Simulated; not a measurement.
## Response to strain in HfB2

Consider HfB2 (space group P6/mmm, No. 191; a = 3.146 Å, c = 3.486 Å; relaxed with 0.1 eV smearing). Axes: x lies along a and z along c of the hexagonal cell.

Strains are applied to the cell and any free atomic positions relax.

Computed with PBE (PAW; 420 eV plane waves; no SOC).

Notes on the quantities. pressure: mean of the normal stresses, compression positive; energy relative to the base: free energy F.

| variant | volume per atom | pressure | energy relative to the base |
|---|---|---|---|
| base | 9.96 Å³ | 0.0 GPa | 0 meV/atom |
| uniaxial strain ε_xx = −3.00 % | 9.66 Å³ | 8.6 GPa | +18 meV/atom |
| uniaxial strain ε_xx = −2.50 % | 9.71 Å³ | 7.1 GPa | +12 meV/atom |
| uniaxial strain ε_xx = −2.00 % | 9.76 Å³ | 5.6 GPa | +7.7 meV/atom |
| uniaxial strain ε_xx = −1.00 % | 9.86 Å³ | 2.7 GPa | +1.9 meV/atom |
| uniaxial strain ε_xx = +0.50 % | 10.01 Å³ | -1.3 GPa | +0.5 meV/atom |
| uniaxial strain ε_xx = +1.00 % | 10.06 Å³ | -2.5 GPa | +1.8 meV/atom |
| uniaxial strain ε_xx = +1.50 % | 10.11 Å³ | -3.7 GPa | +4.0 meV/atom |
| uniaxial strain ε_xx = +2.00 % | 10.16 Å³ | -4.9 GPa | +7.1 meV/atom |
| uniaxial strain ε_xx = +2.50 % | 10.21 Å³ | -6.0 GPa | +11 meV/atom |

Stability against distortions was not tested. All final runs are without spin polarisation.
